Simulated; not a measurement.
This concerns the surface energy of the W(111) slab, the mean of its two faces. Reaction: 16 W (bcc) → cell A.

Cell A: a slab of W (bcc, Im-3m) cut along (111), 16 atoms, hexagonal cell of 4.50 Å (17.6 Å²), symmetry P-3m1, 13.2 Å thick under 17 Å of vacuum, in-plane vectors held at the crystal's; planes from bottom to top: W × 16; all atoms within 0.5 Å of the crystal's sites, so no reconstruction; spin state with PBE: run without spin, k-point mesh 12×12×1.
```xyz
16
Lattice="4.5024 0.0000 0.0000 2.2512 3.8992 0.0000 0.0000 0.0000 29.7858" Properties=species:S:1:pos:R:3 pbc="T T T"
W      0.0000     0.0000     8.2795
W      2.2512     1.2997     8.9958
W      4.5024     2.5995     9.6955
W      0.0000     0.0000    10.7793
W      2.2512     1.2997    11.6507
W      4.5024     2.5995    12.5995
W      0.0000     0.0000    13.5230
W      2.2512     1.2997    14.4492
W      4.5024     2.5995    15.3367
W      0.0000     0.0000    16.2628
W      2.2512     1.2997    17.1863
W      4.5024     2.5995    18.1352
W      0.0000     0.0000    19.0065
W      2.2512     1.2997    20.0903
W      4.5024     2.5995    20.7901
W      0.0000     0.0000    21.5063
```

Reference: W (bcc, Im-3m), 1 atom in the cell, a perfect crystal on lattice vectors that match the other cells'; spin state with PBE: run without spin, k-point mesh 12×12×49 on the run's own vectors.

Computed with an electronic-structure code (plane waves, PAW), the program's default PAW set, cutoff 500 eV. The structures are at rest with PBE, within the held lattices; other levels are single points on them. Neutral cells; Fermi-Dirac smearing of at most 0.10 eV in the solids, energies taken to zero width. The lattices are those relaxed with PBE, so at other levels the solids can be strained. A dispersion term (D3(BJ), or D4 for r2SCAN) was computed beside these levels and is taken off wherever the name lacks it. Nuclei at rest; no vibrational terms. The structures are the rest points that the relaxations reached, not proven lowest. The runs are scalar-relativistic, without spin-orbit coupling. No correction for cell size.

### Question
What value does r2SCAN give?

### Answer
3.82 J/m², for 16 W (bcc) → cell A.

The program is a quantum-chemistry and plane-wave code.
